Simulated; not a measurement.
hcp Ti (1 0 0) on germanium (0 0 1), 2 Cl added to 5 surface sites at each interface (film strained to the substrate, faces as cut)

A periodic stack without vacuum, hcp Ti (1 0 0) on germanium (0 0 1), 2 Cl added to 5 surface sites at each interface (film strained to the substrate, faces as cut): substrate slab Ge60, film Ti48Cl4, surface cells [[0, -1], [5, 1]] and [[2, 0], [3, 3]], film strained by -2.0 and +3.2 %, faces Ge/Ge and Ti/Ti as cut (like faces can put a slab off its formula).

The start was prepared with a machine-learned potential, and the result is one local minimum, with the in-plane cell held and forces under 0.04 eV/Å; the film can end far from its bulk form.

Calculation: PBE (plane waves to 420 eV, PAW). No spin–orbit coupling; the runs are not spin-polarised; PBE gaps are too small against experiment. Its k-point mesh 5×2×1, Fermi–Dirac width 0.05 eV.

* **interface area**: 83.0 Å²
* **period**: 27.83 Å
* **gaps between the outermost planes at the two interfaces**: -1.40 and -0.67 Å
* **Ge–Ti contacts across the interfaces within 1.22 times the sum of covalent radii**: 56, mean 2.86 Å
* **slope of the mean potential energy in the substrate**: -1.5 MV/cm × e

```
CELL_PARAMETERS angstrom
      5.75839    -0.00080     0.19223
      8.63884    14.39943     0.46835
      3.24197     1.16679    27.96746
ATOMIC_POSITIONS crystal
  Ge 0.03316 0.02633 0.05664
  Ge 0.52161 0.19274 0.99047
  Ge 0.54194 0.41682 0.03845
  Ge 0.66248 0.62616 0.05334
  Ge 0.85596 0.82534 0.06129
  Ge 0.28568 0.09606 0.00629
  Ge 0.68855 0.34978 0.95011
  Ge 0.43900 0.57740 0.00027
  Ge 0.93002 0.69992 0.01304
  Ge 0.81535 0.96009 0.00805
  Ge 0.48909 0.02622 0.14886
  Ge 0.69902 0.22522 0.14551
  Ge 0.91073 0.40740 0.14850
  Ge 0.11323 0.60775 0.14903
  Ge 0.29630 0.81603 0.16078
  Ge 0.55898 0.14745 0.09136
  Ge 0.93864 0.29883 0.09035
  Ge 0.07259 0.50400 0.09472
  Ge 0.24661 0.72170 0.10779
  Ge 0.41136 0.91979 0.10742
  Ge 0.93926 0.01018 0.25537
  Ge 0.13827 0.20860 0.25354
  Ge 0.35038 0.40214 0.25587
  Ge 0.55199 0.59936 0.25357
  Ge 0.74166 0.80614 0.25418
  Ge 0.05641 0.11604 0.20088
  Ge 0.27792 0.31189 0.20168
  Ge 0.48586 0.50450 0.20131
  Ge 0.69003 0.70434 0.20437
  Ge 0.85162 0.91852 0.20456
  Ge 0.39132 0.99840 0.35764
  Ge 0.58532 0.19191 0.36262
  Ge 0.78484 0.39447 0.36102
  Ge 0.98525 0.59328 0.35708
  Ge 0.18684 0.79220 0.35309
  Ge 0.50690 0.10573 0.30604
  Ge 0.71750 0.29802 0.30945
  Ge 0.91671 0.49684 0.30673
  Ge 0.11902 0.69665 0.30334
  Ge 0.31477 0.90164 0.30622
  Ge 0.01043 0.93210 0.46100
  Ge 0.02840 0.17800 0.46853
  Ge 0.21774 0.38791 0.46493
  Ge 0.36876 0.60568 0.45962
  Ge 0.53530 0.81368 0.45276
  Ge 0.96756 0.08043 0.41453
  Ge 0.14913 0.28809 0.41471
  Ge 0.34741 0.49337 0.41143
  Ge 0.55161 0.69447 0.40583
  Ge 0.77654 0.88977 0.40604
  Ge 0.91893 0.03885 0.59012
  Ge 0.27324 0.10807 0.59752
  Ge 0.06902 0.25016 0.54505
  Ge 0.67805 0.62672 0.56012
  Ge 0.17269 0.70121 0.58955
  Ge 0.32236 0.01191 0.52513
  Ge 0.58370 0.26407 0.52221
  Ge 0.74677 0.49447 0.51226
  Ge 0.90036 0.72197 0.51183
  Ge 0.87754 0.87947 0.54391
  Ti 0.60227 0.21720 0.62043
  Ti 0.01945 0.26122 0.64284
  Ti 0.67051 0.50718 0.63314
  Ti 0.08213 0.55420 0.62773
  Ti 0.49950 0.93465 0.62251
  Ti 0.04087 0.87159 0.63049
  Ti 0.13269 0.38456 0.57132
  Ti 0.61985 0.38269 0.58539
  Ti 0.86487 0.73127 0.67233
  Ti 0.43715 0.68534 0.66472
  Ti 0.03909 0.05959 0.67688
  Ti 0.56655 0.05698 0.67049
  Ti 0.27771 0.20644 0.72430
  Ti 0.73297 0.21947 0.72875
  Ti 0.23632 0.56706 0.72293
  Ti 0.79005 0.54480 0.71877
  Ti 0.24637 0.88530 0.72533
  Ti 0.73654 0.88839 0.71974
  Ti 0.64783 0.39233 0.70237
  Ti 0.22402 0.37894 0.66870
  Ti 0.72270 0.70357 0.76368
  Ti 0.20057 0.72344 0.75619
  Ti 0.72873 0.04931 0.76254
  Ti 0.24256 0.04391 0.76042
  Ti 0.93481 0.21220 0.81146
  Ti 0.41939 0.20920 0.82597
  Ti 0.96552 0.52970 0.82057
  Ti 0.45928 0.54568 0.81171
  Ti 0.95243 0.87266 0.81737
  Ti 0.46195 0.87125 0.81398
  Ti 0.44500 0.37423 0.79422
  Ti 0.98376 0.36998 0.76946
  Ti 0.44099 0.70058 0.84975
  Ti 0.91634 0.69804 0.85017
  Ti 0.40055 0.03578 0.85364
  Ti 0.94175 0.03635 0.84809
  Ti 0.72846 0.19609 0.90362
  Ti 0.18897 0.19970 0.92200
  Ti 0.69120 0.53009 0.90901
  Ti 0.23359 0.52434 0.90261
  Ti 0.67458 0.86118 0.90287
  Ti 0.16235 0.86575 0.90377
  Ti 0.25123 0.35770 0.89493
  Ti 0.80743 0.37344 0.86079
  Ti 0.15817 0.68907 0.92790
  Ti 0.64822 0.68877 0.94822
  Ti 0.11716 0.02604 0.94941
  Ti 0.64170 0.03395 0.92805
  Cl 0.25133 0.50196 0.54724
  Cl 0.52943 0.79304 0.61109
  Cl 0.05122 0.45426 0.96604
  Cl 0.39745 0.85105 0.97404
```
